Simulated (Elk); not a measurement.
Elk run on NaBeO3 (Pm-3m, 5 atoms in the cell): self-consistent single point.

Level of theory: PBEsol, all-electron FP-LAPW, Elk's shipped species files, APW+lo basis with extra local orbitals in Elk.

```
NaBeO3
1.0
    3.50610     0.00000     0.00000
    0.00000     3.50610     0.00000
    0.00000     0.00000     3.50610
Na Be O
1 1 3
Direct
  0.00000   0.00000   0.00000
  0.50000   0.50000   0.50000
  0.50000   0.50000   0.00000
  0.00000   0.50000   0.50000
  0.50000   0.00000   0.50000
```

Reference input (self-consistent single point, DFT, LDA (PW92), all-electron FP-LAPW, Elk's shipped species files, APW+lo basis with extra local orbitals): rgkmax = 7.5; swidth = 0.00183747 Ha; ngridk = 6 6 6; tforce = true; gmaxvr = 18 1/bohr; lmaxapw = 10; lmaxo = 8; nxlo = 2; lorbcnd = true; lradstp = 2; nrmtscf = 2; rmtscf = 0.86. This run's input differs from it in these lines:

```diff
@@ -2,2 +2,5 @@
   0
+
+xctype
+  22
```

The program printed (abridged):

```
│ Self-consistent loop started │
│ Loop number : 1 │
 total energy                :     -406.645311335
│ Loop number : 2 │
 total energy                :     -406.586142350
RMS change in Kohn-Sham potential (target) :    4.058048459     (  0.1000000000E-05)
Absolute change in total energy (target)   :   0.5916898586E-01 (  0.1000000000E-03)
│ Loop number : 3 │
 total energy                :     -404.412443757
RMS change in Kohn-Sham potential (target) :    2.281315977     (  0.1000000000E-05)
Absolute change in total energy (target)   :    2.188490839     (  0.1000000000E-03)
│ Loop number : 4 │
   [... lines left out ...]
Absolute change in total energy (target)   :   0.5544851754E-03 (  0.1000000000E-03)
│ Loop number : 13 │
 total energy                :     -401.723850069
RMS change in Kohn-Sham potential (target) :   0.7552362278E-06 (  0.1000000000E-05)
Absolute change in total energy (target)   :   0.1317056546E-03 (  0.1000000000E-03)
│ Loop number : 14 │
 total energy                :     -401.723849179
RMS change in Kohn-Sham potential (target) :   0.4086685807E-06 (  0.1000000000E-05)
Absolute change in total energy (target)   :   0.3381560009E-04 (  0.1000000000E-03)
Convergence targets achieved

│ Loop number : 15 │

Energies :
 Fermi                       :     0.104497981492
 total energy                :     -401.723848107

Density of states at Fermi energy :    215.6247932
 (states/Hartree/unit cell)

Estimated indirect band gap :   0.1866484569E-02
 from k-point     12 to k-point      2
Estimated direct band gap   :   0.2406309916E-02
 at k-point     14

Charges :
 core                        :    10.00000000
 valence                     :    29.00000000
 interstitial                :    6.032716092
 muffin-tins (core leakage)
  species :    1 (Na)
   atom    1                 :    9.899900610     ( -0.3552713679E-14)
  species :    2 (Be)
   atom    1                 :    2.543967950     (  0.4333842839E-02)
  species :    3 (O)
   [... lines left out ...]
   total force               :    -0.00000000    0.00000000    0.00000000
   total magnitude           :     0.00000000
  atom :    3
   Hellmann-Feynman          :     0.00000000    0.00000000    0.00000000
   IBS                       :    -0.00000000   -0.00000000    0.00000000
   total force               :     0.00000000    0.00000000    0.00000000
   total magnitude           :     0.00000000
```

The run converged in 15 iterations. The count includes the last loop, which Elk runs after its targets are met. 

The starting cell comes from a database of computed structures (which also holds hypothetical and non-ambient phases and stackings), without a prior relaxation at this level. Its lattice was rescaled by a random factor within 2.5 % of one. Values depend on the basis (sphere radii, cutoffs, local orbitals), which need not be converged. The run is not spin-polarised, though the cell holds an odd number of electrons, so a magnetic state, which may lie lower, was not tried. The run gives no clean gap (levels at the Fermi energy touch, overlap or are partly filled at this smearing), which alone does not show that the compound is a metal. The log's line on a gap gives a spacing of levels on this mesh, which the program prints for metals too.
